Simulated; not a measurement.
Take CsPbCl$_{3}$ in the cubic perovskite structure (space group Pm-3m, No. 221; a = 5.7356 Å) as the base. Axes: x, y, z lie along the cube axes.

Level of theory: PBE (PAW; 420 eV plane waves; spin-orbit coupling left out).

Before the change:

| Property | Result |
|---|---|
| Pressure | 0.0 kbar |
| Band gap | 2.21 eV |

One thing is altered: compressive biaxial strain of 1.00 % in the plane normal to [111], as in epitaxy on a mismatched substrate; the out-of-plane cell vector and the atoms relax.

Problem. What does the calculation give for the ratio −ε⊥/ε∥ after the change?

Solution. The ratio −ε⊥/ε∥ amounts to 1.29.

Problem. Estimate the effect on the pressure.

Solution. The pressure (mean of the normal stresses, compression positive) goes from zero to 1.6 kbar.

Problem. What does the calculation give for the band gap after the change?

Solution. The band gap decreases by 0.05 eV (2.21 eV → 2.16 eV).

Problem. How does this affect the energy relative to the base?

Solution. The energy grows by 0.6 meV/atom.

With Pb present, leaving out spin-orbit coupling can change the band edges. Whether these cells are dynamically stable was not tested. Many cubic perovskites are stable only at high temperature; tilts and polar distortions were not tested. This is not the structure that CsPbCl3 has at room temperature and ambient pressure.
